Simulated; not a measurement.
Start of a relaxation of TiS2 on TiS2 on TiS2 (TiS2 octahedral (1T); facing S atop S, which symmetry holds and which is mostly a maximum against sliding):

```
CELL_PARAMETERS angstrom
      3.37198     0.00000     0.00000
     -1.68599     2.92022     0.00000
      0.00000     0.00000    32.78000
ATOMIC_POSITIONS crystal
  S  0.66667 0.33333 0.27456
  Ti 0.00000 0.00000 0.31818
  S  0.33333 0.66667 0.36181
  S  0.33333 0.66667 0.45638
  Ti 0.00000 0.00000 0.50000
  S  0.66667 0.33333 0.54362
  S  0.66667 0.33333 0.63819
  Ti 0.00000 0.00000 0.68182
  S  0.33333 0.66667 0.72544
```

These are PBE+D3(BJ) (plane waves to 420 eV, PAW) values and carry that method's errors. Spin–orbit coupling is left out; the runs are not spin-polarised. Its k-point mesh 15×15×1, Fermi–Dirac width 0.05 eV. A dipole correction is on.

Held fixed: the whole cell; free forces relaxed under 0.012 eV/Å.

Problem. What does it relax into, and how much energy is released?

Solution. The energy falls by 0.014 eV, and the end has space group P-3m1, which the start had and the run cannot lower; the largest move of an atom within the cell is 0.141 Å (S7).

```
CELL_PARAMETERS angstrom
      3.37198     0.00000     0.00000
     -1.68599     2.92022     0.00000
      0.00000     0.00000    32.78000
ATOMIC_POSITIONS crystal
  S  0.66667 0.33333 0.27046
  Ti 0.00000 0.00000 0.31421
  S  0.33333 0.66667 0.35751
  S  0.33333 0.66667 0.45659
  Ti 0.00000 0.00000 0.50000
  S  0.66667 0.33333 0.54341
  S  0.66667 0.33333 0.64249
  Ti 0.00000 0.00000 0.68579
  S  0.33333 0.66667 0.72954
```
